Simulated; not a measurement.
Consider GaN in the wurtzite structure (space group P6_3mc, No. 186).

```yaml
crystal:
  lattice:
    - [3.21861, 0.00000, 0.00000]
    - [-1.60931, 2.78740, 0.00000]
    - [0.00000, 0.00000, 5.24355]
  atoms:
    - { symbol: Ga, position: [0.66667, 0.33333, 0.00096] }
    - { symbol: Ga, position: [0.33333, 0.66667, 0.50096] }
    - { symbol: N, position: [0.66667, 0.33333, 0.62424] }
    - { symbol: N, position: [0.33333, 0.66667, 0.12424] }
```

Cartesian axes are those of the cell as printed.

Method: PBE, PAW, 420 eV (scalar-relativistic without spin-orbit coupling), earlier PAW set.

Modification: a pure shear with ε_xy = ε_yx = 0.0058, atoms relaxed at fixed cell.

### Question
Predict the stress tensor and what it implies for the stiffness.

### Answer
Stress of the strained cell less that of the base (GPa, compression positive):
```
  -0.01   -1.22    0.00
  -1.22    0.02    0.00
   0.00    0.00    0.00
```

Then −Δσ/γ with γ = 2ε = 0.0116 gives relaxed-ion elastic constants: C66 ≈ 105 GPa.

Stability against distortions was not tested.
